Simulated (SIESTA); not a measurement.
```xyz
4
Lattice="4.1666 0.0000 0.0000 0.0000 4.1666 0.0000 0.0000 0.0000 4.1666" Properties=species:S:1:pos:R:3 pbc="T T T"
Ta     0.0000     0.0000     0.0000
F      0.0000     2.0833     0.0000
F      2.0833     0.0000     0.0000
F      0.0000     0.0000     2.0833
```
Moments meant for the start (each program seeds them in its own way; μB, in the order of the atoms Ta F F F): 1.0 0.0 0.0 0.0.

Method of the run: GGA PBEsol+U (U = 8 eV on Ta 5d, a test value far larger than is usual for a 5d shell), numerical atomic orbitals DZP, PseudoDojo PBEsol standard norm-conserving potentials (rewritten from UPF to PSML) run with SIESTA 5.4.2.

The set-up and first iterations of a SIESTA log for TaF3 (Pm-3m, 4 atoms in the cell):

```
reinit: Reading from file input.fdf

reinit: System Name: TaF3
reinit: System Label: siesta

NOTE on units for spin output:
{S} is the spin magnetic moment, in units of the Bohr magneton,
assuming a g-factor for the electron spin of exactly 2.
The spin magnetic moment is then numerically equal to the charge inbalance,
in units of electrons, between the spin-up and -down channels.

coor:   Atomic-coordinates input format  =     Cartesian coordinates
coor:                                          (in Angstroms)

siesta: Atomic coordinates (Bohr) and species
siesta:      0.00000   0.00000   0.00000  1        1
siesta:      0.00000   3.93691   0.00000  2        2
siesta:      3.93691   0.00000   0.00000  2        3
siesta:      0.00000   0.00000   3.93691  2        4

siesta: System type = bulk

initatomlists: Number of atoms, orbitals, and projectors:      4    58    71

   [... lines left out ...]
diag: Memory factor                                 =  1.0000

superc: Internal auxiliary supercell:     5 x     5 x     5  =     125
superc: Number of atoms, orbitals, and projectors:    500   7250   8875

                        Single-point calculation

superc: Internal auxiliary supercell:     5 x     5 x     5  =     125
superc: Number of atoms, orbitals, and projectors:    500   7250   8875

outcell: Unit cell vectors (Ang):
        4.166650    0.000000    0.000000
        0.000000    4.166650    0.000000
        0.000000    0.000000    4.166650

outcell: Cell vector modules (Ang)   :    4.166650    4.166650    4.166650
outcell: Cell angles (23,13,12) (deg):     90.0000     90.0000     90.0000
outcell: Cell volume (Ang**3)        :     72.3371
new_DM -- step:     1
Initializing Density Matrix...

Attempting to read DM from file... Failed...
DM filled with atomic data (user-defined):

InitMesh: MESH = 48 x 48 x 48 = 110592
InitMesh: Mesh cutoff (required, used) =   350.000   366.784 Ry
hubbard_term: recalculating local occupations    1
hubbard_term: maximum change in local occup.    0.535487
hubbard_term: recalculating Hamiltonian

stepf: Methfessel-Paxton step function
       Using Hermite-Gauss polynomials of order  0
hubbard_term: recalculating local occupations    1
hubbard_term: maximum change in local occup.    0.189344
hubbard_term: recalculating Hamiltonian
        iscf     Eharris(eV)        E_KS(eV)     FreeEng(eV)     dDmax    Ef(eV) dHmax(eV)
   scf:    1    -3765.891509    -3763.211130    -3763.322265  0.390371  1.028177 11.905074
     spin moment: {S} , |S| = {        0.0        0.0    1.55036 }     1.55036
   scf:    2    -3767.585304    -3765.511053    -3765.613469  0.287088  0.512279  8.956038
     spin moment: {S} , |S| = {        0.0        0.0    1.75129 }     1.75129
   scf:    3    -3769.488050    -3768.077685    -3768.149704  0.474921 -1.057556  1.982051
     spin moment: {S} , |S| = {        0.0        0.0    1.99976 }     1.99976
hubbard_term: recalculating local occupations    2
hubbard_term: maximum change in local occup.    0.187943
hubbard_term: recalculating Hamiltonian
   scf:    4    -3768.348847    -3768.359994    -3768.432349  0.003245 -1.023022  3.406218
     spin moment: {S} , |S| = {        0.0        0.0    1.99963 }     1.99963
   scf:    5    -3768.290349    -3768.325764    -3768.400172  0.013922 -0.914196  3.622813
     spin moment: {S} , |S| = {        0.0        0.0    1.99881 }     1.99881
   scf:    6    -3768.072652    -3768.199059    -3768.288302  0.118994 -0.731979  3.649132
     spin moment: {S} , |S| = {        0.0        0.0    1.99625 }     1.99625
   scf:    7    -3768.571551    -3768.364715    -3768.443460  0.098045 -1.272177  2.834749
     spin moment: {S} , |S| = {        0.0        0.0    2.00000 }     2.00000
   [... lines left out ...]
```

Task: How does the run end?

Result: The run converged in 27 iterations. Its thresholds were met; that alone does not show that basis and mesh suffice. It ends on: free energy E − TS -3768.7189 eV; Fermi level (on the code's own zero) -3.53 eV; pressure 2.20 GPa; size of the cell's spin moment 2.00 μB; site moments (μB, in the program's spheres or projections) Ta 2.22, F -0.07, F -0.07, F -0.07; Hubbard energy 6.668 eV. The log goes on:

```
hubbard_term: recalculating Hamiltonian
   scf:   20    -3768.660778    -3768.659655    -3768.718502  0.003870 -3.457435  0.082646
   [... lines left out ...]
     spin moment: {S} , |S| = {        0.0        0.0    2.00000 }     2.00000
hubbard_term: recalculating local occupations   16
hubbard_term: maximum change in local occup.    0.000195
   scf:   26    -3768.660847    -3768.660857    -3768.719243  0.000174 -3.524372  0.001977
     spin moment: {S} , |S| = {        0.0        0.0    2.00000 }     2.00000
hubbard_term: recalculating local occupations   17
hubbard_term: maximum change in local occup.    0.000228
   scf:   27    -3768.660564    -3768.660553    -3768.718927  0.000028 -3.525881  0.000592
     spin moment: {S} , |S| = {        0.0        0.0    2.00000 }     2.00000
SCF Convergence by DM+H criterion
max |DM_out - DM_in|         :     0.0000279906
max |H_out - H_in|      (eV) :     0.0005915221
DFT+U population converged by dTol_pop criteria:
max |pop(DFT+U)_i - pop(DFT+U)_j|:     0.0002276201
SCF cycle converged after 27 iterations

Using DM_out to compute the final energy and forces
hubbard_term: recalculating local occupations   18
hubbard_term: maximum change in local occup.    0.000228
hubbard_term: recalculating Hamiltonian and forces

siesta: E_KS(eV) =            -3768.6605

siesta: E_KS - E_eggbox =     -3768.6605

siesta: Atomic forces (eV/Ang):
     1   -0.000000   -0.000000   -0.000000
     2    0.000000   -0.000000    0.000000
     3   -0.000000    0.000000    0.000000
     4    0.000000    0.000000   -0.000000
   Tot   -0.000000   -0.000000   -0.000000
   Max    0.000000
   Res    0.000000    sqrt( Sum f_i^2 / 3N )
   Max    0.000000    constrained

   [... lines left out ...]
siesta: FreeEng =     -3768.718920
siesta: Cell volume =         72.337095 Ang**3
siesta:          21.98158164         21.98158226  kBar
   [... lines left out ...]
   4  3.697   0.889   0.030   0.983   0.971   0.983  -0.042  -0.079  -0.042
             -0.000   0.000   0.002   0.000   0.000

mulliken: Qtot =       16.000

Mulliken Atomic Populations:
Atom #   charge [q] valence [e]      Sz [e]  Species
     1     0.961726   12.038274    2.217593  Ta
     2    -0.320575    7.320575   -0.072531  F
     3    -0.320575    7.320575   -0.072531  F
     4    -0.320575    7.320575   -0.072531  F
 Total     0.000000                2.000000
```

For comparison: a first run (DFT, GGA PBEsol, numerical atomic orbitals DZP, PseudoDojo PBEsol standard norm-conserving potentials (rewritten from UPF to PSML)) was changed to give this one (DFTU.ProjectorGenerationMethod: default → 2; DFTU.CutoffNorm: default → 0.9; DFTU.FirstIteration: default → true; DFTU.proj: default → [Ta 1, n=5 2, 8.00 0.00, 0.00 0.00]), and from it to this one the pressure goes from -8.86 to 2.20 GPa and the size of the net moment goes from 0.00 to 0.50 μB/atom.

The starting cell comes from a database of computed structures (which also holds hypothetical and non-ambient phases and stackings), without a prior relaxation at this level. With one magnetic atom in the cell only a parallel order is possible. With U or open f shells several self-consistent states can exist. Values carry the incompleteness of an atom-centred basis.

The run was DFT, GGA PBEsol+U, numerical atomic orbitals DZP, PseudoDojo PBEsol standard norm-conserving potentials (rewritten from UPF to PSML). Main settings of its input:

- XC.functional = GGA
- XC.authors = PBEsol
- potentials = PseudoDojo PBEsol standard
- PAO.BasisSize = DZP
- PAO.EnergyShift = 0.01 Ry
- MeshCutoff = 350 Ry
- kgrid.MonkhorstPack = 9 9 9
- OccupationFunction = MP
- OccupationMPOrder = 0
- ElectronicTemperature = 0.272 eV
- Spin = polarized
- DM.InitSpin = [1 +1.00, 2 +0.00, 3 +0.00, 4 +0.00]
